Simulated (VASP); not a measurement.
# AuAl2: energy against strain

AuAl2 (fluorite, Fm-3m, 18.507 Å³/atom and stress up to 0.08 GPa in the relaxed cell, cube axes along x, y and z) under a strain ε along a cube axis (axis z), the other axes held. PBE in VASP (plane waves, PAW), 480 eV, 14×14×14 Γ-centred mesh, Methfessel-Paxton smearing 0.10 eV; ions are relaxed, or left where forces stay under 0.02 eV/Å, within the symmetry of each cell.

Here s stands for strain and y for E less E0.

| strain (%) | E less E0 (meV/atom) |
|---|---|
| -1.50 | 2.03 |
| -1.00 | 0.94 |
| -0.50 | 0.26 |
| 0.00 | 0.00 |
| 0.50 | 0.13 |
| 1.00 | 0.66 |
| 1.50 | 1.56 |
| 3.00 | ? |

Taking a parabola for y over the 7 complete rows: Least squares gives y = -0.002 - 0.1500·s + 0.7990·s². Residuals (row less fit): 0.009, -0.007, -0.013, 0.002, 0.007, 0.013, -0.011; standard error 0.013 (degrees of freedom: 4). Twice the quadratic coefficient over the volume, 2 × 0.7990 meV × 10⁴ × 0.1602 / 18.507 Å³, is the elastic constant C11 = about 140 GPa.

### Question
What does the fit predict for y at s = 3.00, and how far is the calculated value from it?

### Answer
y = -0.002 - 0.1500 × 3.0 + 0.7990 × 3.0² = 6.739 meV/atom. The calculation gives 6.52 meV/atom, 0.219 meV/atom below the prediction (3.4 % of the range of y in the table). The row lies outside the fitted rows, so this is an extrapolation. From the scatter of the fitted rows alone, a prediction at this place has a standard error of 0.048 meV/atom, so the miss is 4.6 times that.

A polynomial of degree 3 through the 12 other runs of the series gives 6.48 there, so most of the miss is curvature that the fit leaves out. In a metal these values are sensitive to mesh and smearing; energies are taken to zero smearing, stresses follow the free energy. Spin-orbit coupling is left out, which can shift these values for the heavy elements here. For AuAl2: the electron count is odd and the run is not spin-polarised, which forces a metal. Rows are the converged runs of the series near zero and its far end, less any whose ions stayed unrelaxed beside relaxed ones; series whose fitted rows scatter by over a few per cent of the range, as at a crossing or softening among them, aren't shown in this form. Most that stay on the fit to the last digits aren't either.
